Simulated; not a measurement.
Start of a relaxation of rock-salt NbN (0 0 1) on zinc-blende InAs (0 0 1) (film strained to the substrate, started from cuts of the bulks and a machine-learned relaxation; slabs As5In6 and N12Nb12, which can lie off the formulas), prepared with a machine-learned potential:

```yaml
crystal:
  lattice:
    - [4.37394, 0.00000, 0.00219]
    - [0.00000, 4.37394, -0.00407]
    - [-0.34858, -0.02961, 32.19868]
  atoms:
    - { symbol: As, position: [0.00975, 0.50087, 0.09274] }
    - { symbol: As, position: [0.02359, 0.50075, 0.28428] }
    - { symbol: As, position: [0.51590, 0.00064, 0.18843] }
    - { symbol: As, position: [0.04148, 0.52452, 0.47651] }
    - { symbol: As, position: [0.53189, 0.00303, 0.38022] }
    - { symbol: In, position: [0.01228, 0.00157, 0.14166] }
    - { symbol: In, position: [0.50693, 0.48829, 0.04552] }
    - { symbol: In, position: [0.02772, 0.00134, 0.33209] }
    - { symbol: In, position: [0.51980, 0.50070, 0.23651] }
    - { symbol: In, position: [0.00152, 0.02787, 0.52322] }
    - { symbol: In, position: [0.53886, 0.50284, 0.42723] }
    - { symbol: N, position: [0.15098, 0.34174, 0.67492] }
    - { symbol: N, position: [0.62895, 0.81769, 0.67471] }
    - { symbol: N, position: [0.63658, 0.32747, 0.60877] }
    - { symbol: N, position: [0.14379, 0.81982, 0.61131] }
    - { symbol: N, position: [0.16014, 0.32832, 0.81566] }
    - { symbol: N, position: [0.64644, 0.83390, 0.81536] }
    - { symbol: N, position: [0.63668, 0.33771, 0.75150] }
    - { symbol: N, position: [0.15641, 0.83067, 0.75292] }
    - { symbol: N, position: [0.15887, 0.33420, 0.95774] }
    - { symbol: N, position: [0.66522, 0.83880, 0.95791] }
    - { symbol: N, position: [0.66073, 0.31856, 0.89281] }
    - { symbol: N, position: [0.15107, 0.84895, 0.89349] }
    - { symbol: Nb, position: [0.65064, 0.31760, 0.67859] }
    - { symbol: Nb, position: [0.12884, 0.84269, 0.68081] }
    - { symbol: Nb, position: [0.13913, 0.31946, 0.60852] }
    - { symbol: Nb, position: [0.64499, 0.82426, 0.60870] }
    - { symbol: Nb, position: [0.66327, 0.33320, 0.82302] }
    - { symbol: Nb, position: [0.14569, 0.82679, 0.82434] }
    - { symbol: Nb, position: [0.13552, 0.33073, 0.74440] }
    - { symbol: Nb, position: [0.65734, 0.83562, 0.74374] }
    - { symbol: Nb, position: [0.66058, 0.33848, 0.95933] }
    - { symbol: Nb, position: [0.16418, 0.83209, 0.95920] }
    - { symbol: Nb, position: [0.16173, 0.34995, 0.88825] }
    - { symbol: Nb, position: [0.65109, 0.81888, 0.88843] }
```

These are PBE (plane waves to 420 eV, PAW) values and carry that method's errors. No spin–orbit coupling; the runs are not spin-polarised. Its k-point mesh 7×7×1, Fermi–Dirac width 0.05 eV.

Held fixed: cell quantities a, b, gamma; free forces relaxed under 0.04 eV/Å.

**Question.** What does it relax into, and how much energy is released?

**Answer.** The energy falls by 1.627 eV, and the end has space group P1.

```yaml
crystal:
  lattice:
    - [4.37182, 0.00082, 0.13609]
    - [0.00072, 4.37366, -0.04950]
    - [0.63730, -0.36417, 32.08584]
  atoms:
    - { symbol: As, position: [0.04183, 0.64283, 0.09097] }
    - { symbol: As, position: [0.96705, 0.66878, 0.28584] }
    - { symbol: As, position: [0.50332, 0.15074, 0.18925] }
    - { symbol: As, position: [0.88473, 0.70664, 0.48097] }
    - { symbol: As, position: [0.43401, 0.18393, 0.38240] }
    - { symbol: In, position: [0.02201, 0.15168, 0.14099] }
    - { symbol: In, position: [0.55927, 0.45541, 0.04652] }
    - { symbol: In, position: [0.95145, 0.17666, 0.33414] }
    - { symbol: In, position: [0.48514, 0.65866, 0.23757] }
    - { symbol: In, position: [0.08870, 0.21327, 0.52181] }
    - { symbol: In, position: [0.40156, 0.69207, 0.43068] }
    - { symbol: N, position: [0.21719, 0.25746, 0.68100] }
    - { symbol: N, position: [0.69235, 0.72959, 0.68003] }
    - { symbol: N, position: [0.72854, 0.23277, 0.60509] }
    - { symbol: N, position: [0.23532, 0.72985, 0.60563] }
    - { symbol: N, position: [0.16442, 0.25839, 0.82094] }
    - { symbol: N, position: [0.63785, 0.77972, 0.82097] }
    - { symbol: N, position: [0.66993, 0.24105, 0.74569] }
    - { symbol: N, position: [0.19571, 0.77156, 0.74610] }
    - { symbol: N, position: [0.09957, 0.29080, 0.96128] }
    - { symbol: N, position: [0.59599, 0.79672, 0.96152] }
    - { symbol: N, position: [0.61735, 0.26689, 0.88579] }
    - { symbol: N, position: [0.14082, 0.79651, 0.88682] }
    - { symbol: Nb, position: [0.72004, 0.22914, 0.67541] }
    - { symbol: Nb, position: [0.19463, 0.75618, 0.67561] }
    - { symbol: Nb, position: [0.22796, 0.23038, 0.61067] }
    - { symbol: Nb, position: [0.73181, 0.73406, 0.61346] }
    - { symbol: Nb, position: [0.66786, 0.27928, 0.81510] }
    - { symbol: Nb, position: [0.13873, 0.75678, 0.81466] }
    - { symbol: Nb, position: [0.16598, 0.27430, 0.75181] }
    - { symbol: Nb, position: [0.69397, 0.74075, 0.75236] }
    - { symbol: Nb, position: [0.60194, 0.29460, 0.95625] }
    - { symbol: Nb, position: [0.09842, 0.78950, 0.95316] }
    - { symbol: Nb, position: [0.11450, 0.29666, 0.89111] }
    - { symbol: Nb, position: [0.63864, 0.76639, 0.89123] }
```
